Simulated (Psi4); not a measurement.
Psi4 1.11, WB97X/def2-tzvp: B(F)(Me)(SiH3) (CB(F)[SiH3]), 10 atoms. The geometry is a generated start, not checked to be a minimum at this level.

```yaml
task: energy
method: wb97x
basis: def2-tzvp
memory: 3 GB
maxiter: 100
keys_of_the_molecule_block: symmetry c1
scf_type: df (default)
diis_max_vecs: 10 (default)
e_convergence: 1e-06 (default)
d_convergence: 1e-06 (default)
dft_radial_points: 75 (default)
dft_spherical_points: 302 (default)
basis_functions: 166
grid_points: 216299
```

```xyz
10

B      0.6862    -0.1115    -0.0064
F      1.9716    -0.1908    -0.3236
C      0.2345    -0.8935     1.2914
H     -0.3181    -1.7871     0.9987
H     -0.4503    -0.3169     1.9096
H      1.0689    -1.2178     1.9105
Si    -0.5321     0.9129    -1.1880
H     -1.8738     1.0803    -0.6113
H     -0.7354     0.2574    -2.4884
H     -0.0515     2.2670    -1.4926
```

With the defaults (damping_percentage = 0, diis = true, scf_initial_accelerator = adiis, level_shift = 0, level_shift_cutoff = 0.01, guess = auto, which took SAD) it converges in 8 SCF iterations. One run each on 2 threads, with these changes:
- scf_initial_accelerator = none
- damping_percentage = 60
- guess = sap
- level_shift = 0.5, level_shift_cutoff = 0.001
- damping_percentage = 60, diis = false, scf_initial_accelerator = none
- guess = huckel
- level_shift = 0.1, level_shift_cutoff = 0.001
- guess = sadno
- guess = gwh

Name the settings that don't reach the solution of the defaults.

No convergence: damping_percentage = 60; damping_percentage = 60, diis = false, scf_initial_accelerator = none (the run ends without SCF convergence in 100 iterations). The rest reach the solution of the defaults.

| setting | SCF iterations | end |
|---|---|---|
| the defaults | 8 | same solution |
| level_shift = 0.1, level_shift_cutoff = 0.001 | 8 | same solution |
| level_shift = 0.5, level_shift_cutoff = 0.001 | 8 | same solution |
| scf_initial_accelerator = none | 8 | same solution |
| guess = sadno | 9 | same solution |
| guess = sap | 9 | same solution |
| guess = huckel | 9 | same solution |
| guess = gwh | 13 | same solution |
| damping_percentage = 60 | 100 | no convergence |
| damping_percentage = 60, diis = false, scf_initial_accelerator = none | 100 | no convergence |
